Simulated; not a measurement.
Functionals compared on a constructed model of the (111) surface of fcc Ir, a pseudomorphic layer of Ti in the host's stacking (bottom of the slab: a bare face, its two planes held), in the program (plane waves, PAW). The structure was relaxed with PBE; the other rows are single points on it. Cutoff 420 eV.

Slab: 7 atoms, 13.9 Å thick at the start with caps and adatoms (thin: gaps and levels are the slab's own); k 16x16x1, smearing 0.1 eV, dipole-corrected; 2 atoms held, the rest relaxed; held to the start's symmetry, so lower structures may exist; no spin, no spin-orbit, no U. In PBE it lies 0.04 eV a 1x1 cell over the lowest computed structure of the same composition (a pseudomorphic layer of Ti in the other hollow). These notes are the PBE run's.

```csv
functional,work function of the top face (eV),rough cost of the single point
PBE,4.53,–
RPBE,___,around 12 core-seconds (rough)
```

### Question
Complete the blanks.

### Answer

- RPBE, work function of the top face (eV): 4.39

The program is a quantum-chemistry and plane-wave code.
